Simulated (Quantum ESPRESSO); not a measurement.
Output of a Quantum ESPRESSO run (abridged):

```
     Message from routine setup:
     using ibrav=0 with symmetry is DISCOURAGED, use correct ibrav instead
     G-vector sticks info
     --------------------
     sticks:   dense  smooth     PW     G-vecs:    dense   smooth      PW
     Sum        3603    2865    813                98815    70597   10535

     bravais-lattice index     =            0
     lattice parameter (alat)  =      13.7639  a.u.
     unit-cell volume          =    1480.2160 (a.u.)^3
     number of atoms/cell      =            7
     number of atomic types    =            3
     number of electrons       =        74.00
     number of Kohn-Sham states=           43
     kinetic-energy cutoff     =      50.0000  Ry
     charge density cutoff     =     250.0000  Ry
     scf convergence threshold =      1.0E-10
     mixing beta               =       0.7000
     number of iterations used =            8  plain     mixing
     Exchange-correlation= SLA  PZ   NOGX NOGC
                           (   1   1   0   0   0   0   0)

     crystal axes: (cart. coord. in units of alat)
               a(1) = (  -0.420015   0.420015   0.804472 )
               a(2) = (   0.420015  -0.420015   0.804472 )
               a(3) = (   0.420015   0.420015  -0.804472 )

     reciprocal axes: (cart. coord. in units 2 pi/alat)
               b(1) = (  0.000000  1.190435  0.621526 )
               b(2) = (  1.190435  0.000000  0.621526 )
               b(3) = (  1.190435  1.190435  0.000000 )

     ./cd_lda_v1.uspp.F.UPF
     Pseudo is Ultrasoft + core correction, Zval = 12.0
     Using radial grid of  889 points,  6 beta functions with:
     Q(r) pseudized with  6 coefficients,  rinner =    1.000   1.000   1.000
                                                       1.000   1.000

     ./ga_lda_v1.4.uspp.F.UPF
     Pseudo is Ultrasoft + core correction, Zval = 19.0
     Using radial grid of  871 points,  6 beta functions with:
     Q(r) pseudized with  8 coefficients,  rinner =    1.250   1.250   1.250
                                                       1.250   1.250

     ./te_lda_v1.uspp.F.UPF
     Pseudo is Ultrasoft + core correction, Zval =  6.0
     Using radial grid of  891 points,  5 beta functions with:
     Q(r) pseudized with  6 coefficients,  rinner =    1.800   1.800   1.800
                                                       1.800   1.800

     atomic species   valence    mass     pseudopotential
     Cd               12.00   112.41400     Cd( 1.00)
     Ga               19.00    69.72300     Ga( 1.00)
     Te                6.00   127.60000     Te( 1.00)

      4 Sym. Ops. (no inversion) found

   Cartesian axes

     site n.     atom                  positions (alat units)
         1        Cd     tau(   1) = (   0.0000000   0.0000000   0.0000000  )
         2        Ga     tau(   2) = (   0.4200146   0.0000000   0.4022361  )
         3        Ga     tau(   3) = (   0.0000000   0.0000000   0.8044721  )
         4        Te     tau(   4) = (   0.6104913   0.2143671  -0.2207793  )
         5        Te     tau(   5) = (   0.2143671   0.2295380   0.2207793  )
         6        Te     tau(   6) = (  -0.1904766   0.2056476   0.5836928  )
         7        Te     tau(   7) = (   0.2056476   0.1904766   1.0252515  )

     number of k points=     6
                       cart. coord. in units 2pi/alat
        k(    1) = (   0.0000000   0.0000000   0.0000000), wk =   0.0740741
        k(    2) = (   0.3968116   0.3968116   0.0000000), wk =   0.2962963
        k(    3) = (   0.3968116   0.0000000   0.2071752), wk =   0.5925926
        k(    4) = (   0.7936231   0.3968116   0.2071752), wk =   0.5925926
        k(    5) = (  -0.0000000  -0.0000000   0.4143504), wk =   0.1481481
        k(    6) = (  -0.0000000   0.7936231  -0.0000000), wk =   0.2962963

     Dense  grid:    98815 G-vectors     FFT dimensions: (  72,  72,  72)

     Smooth grid:    70597 G-vectors     FFT dimensions: (  64,  64,  64)

     Initial potential from superposition of free atoms

     starting charge      71.4992, renormalised to      74.0000

     negative rho (up, down):  2.110E-02 0.000E+00

     Self-consistent Calculation

     iteration #  1     ecut=    50.00 Ry     beta= 0.70
     Davidson diagonalization with overlap
     ethr =  1.00E-02,  avg # of iterations =  3.0

     negative rho (up, down):  1.993E-02 0.000E+00

     total energy              =   -1047.24953091 Ry
     estimated scf accuracy    <       6.06720899 Ry

     iteration #  2     ecut=    50.00 Ry     beta= 0.70
     Davidson diagonalization with overlap
     ethr =  8.20E-03,  avg # of iterations =  3.0

     negative rho (up, down):  2.049E-02 0.000E+00

     total energy              =   -1049.61260559 Ry
     estimated scf accuracy    <       6.60779693 Ry

     iteration #  3     ecut=    50.00 Ry     beta= 0.70
     Davidson diagonalization with overlap
     ethr =  8.20E-03,  avg # of iterations =  2.0

     negative rho (up, down):  2.070E-02 0.000E+00

     total energy              =   -1050.76317436 Ry
     estimated scf accuracy    <       0.22784740 Ry

   [... 8 blocks of this kind left out ...]

     iteration # 12     ecut=    50.00 Ry     beta= 0.70
     Davidson diagonalization with overlap
     ethr =  3.86E-12,  avg # of iterations =  4.5

     negative rho (up, down):  2.085E-02 0.000E+00

     total energy              =   -1050.78689240 Ry
     estimated scf accuracy    <          3.5E-10 Ry

     iteration # 13     ecut=    50.00 Ry     beta= 0.70
     Davidson diagonalization with overlap
     ethr =  4.69E-13,  avg # of iterations =  4.0

     negative rho (up, down):  2.085E-02 0.000E+00

     End of self-consistent calculation

          k = 0.0000 0.0000 0.0000 (  8821 PWs)   bands (ev):

   -88.6461 -88.6461 -88.6381 -88.6202 -88.6181 -88.6181  -9.5465  -9.5254
    -9.5254  -9.4719  -9.4719  -9.4698  -9.4551  -9.4371  -9.4245  -9.4140
    -6.7652  -5.1901  -5.1901  -5.1185  -2.7837  -2.7416  -2.6835  -2.6787
    -2.6787  -1.5089   0.0503   1.8444   1.8525   2.1488   2.1488   2.8389
     3.4620   3.4620   5.1987   5.3559   5.3559   6.4730   7.1678   7.5861
     9.2411   9.2411   9.2831

          k = 0.3968 0.3968 0.0000 (  8878 PWs)   bands (ev):

   -88.6462 -88.6462 -88.6381 -88.6202 -88.6182 -88.6182  -9.5532  -9.5180
    -9.5134  -9.4878  -9.4825  -9.4642  -9.4538  -9.4348  -9.4255  -9.4133
    -6.2861  -5.5670  -5.3992  -5.2264  -2.8093  -2.7553  -2.7319  -2.7217
    -2.6807  -1.1001  -0.2819   1.1340   1.9053   2.4529   3.0910   3.3226
     3.6372   3.9190   4.1381   4.6476   5.0623   7.2868   7.5021   8.0693
     9.2592   9.4039   9.6608

   [... 4 blocks of this kind left out ...]

     highest occupied, lowest unoccupied level (ev):     5.3559    6.4730

!    total energy              =   -1050.78689240 Ry
     estimated scf accuracy    <          1.3E-11 Ry

     The total energy is the sum of the following terms:
     one-electron contribution =    -966.33525437 Ry
     hartree contribution      =     511.64631752 Ry
     xc contribution           =    -192.12641884 Ry
     ewald contribution        =    -403.97153671 Ry

     convergence has been achieved in  13 iterations

     negative rho (up, down):  2.085E-02 0.000E+00

     Forces acting on atoms (cartesian axes, Ry/au):

     atom    1 type  1   force =     0.00000000    0.00000000    0.00000000
     atom    2 type  2   force =     0.00000000    0.00000000    0.00000000
     atom    3 type  2   force =    -0.00000000   -0.00000000    0.00000000
     atom    4 type  3   force =    -0.00342754   -0.00881129   -0.00423721
     atom    5 type  3   force =    -0.00881129    0.00342754    0.00423721
     atom    6 type  3   force =     0.00342754    0.00881129   -0.00423721
     atom    7 type  3   force =     0.00881129   -0.00342754    0.00423721

     Total force =     0.020721     Total SCF correction =     0.000003

     negative rho (up, down):  2.085E-02 0.000E+00
          total   stress  (Ry/bohr**3)                   (kbar)     P=       -3.20
  -0.00001869   0.00000000   0.00000000           -2.75        0.00        0.00
   0.00000000  -0.00001869   0.00000000            0.00       -2.75        0.00
   0.00000000  -0.00000000  -0.00002786            0.00       -0.00       -4.10

   JOB DONE.
```

Task: What input produced this log?

Result: Other spellings and defaults could give the same log, and not every line can be read from it. The input that was run (DFT, LDA (PZ), plane waves, GBRV 1.5 ultrasoft (LDA) pseudopotentials):

```fortran
&CONTROL
  calculation = 'scf',
  outdir = './tmp',
  pseudo_dir = './',
  tprnfor = .true.,
  tstress = .true.,
/
&SYSTEM
  ibrav = 0,
  nat = 7,
  ntyp = 3,
  ecutwfc = 50,
  ecutrho = 250,
  occupations = 'fixed',
  nbnd = 43,
/
&ELECTRONS
  conv_thr = 1.0d-10,
/
ATOMIC_SPECIES
Cd   112.4140  cd_lda_v1.uspp.F.UPF
Ga    69.7230  ga_lda_v1.4.uspp.F.UPF
Te   127.6000  te_lda_v1.uspp.F.UPF
CELL_PARAMETERS {angstrom}
  -3.05919600     3.05919600     5.85941000
   3.05919600    -3.05919600     5.85941000
   3.05919600     3.05919600    -5.85941000
ATOMIC_POSITIONS {angstrom}
Cd    0.00000000    0.00000000    0.00000000
Ga    3.05919600    0.00000000    2.92970500
Ga    0.00000000    0.00000000    5.85941000
Te    4.44654139    1.56135245   -1.60805648
Te    1.56135245    1.67185061    1.60805648
Te   -1.38734539    1.49784355    4.25135352
Te    1.49784355    1.38734539    7.46746648
K_POINTS {automatic}
3 3 3  0 0 0
```

The starting cell comes from a database of computed structures (which also holds hypothetical and non-ambient phases and stackings), without a prior relaxation at this level. Its lattice was rescaled by a random factor within 2.5 % of one. Spin-orbit coupling is off.
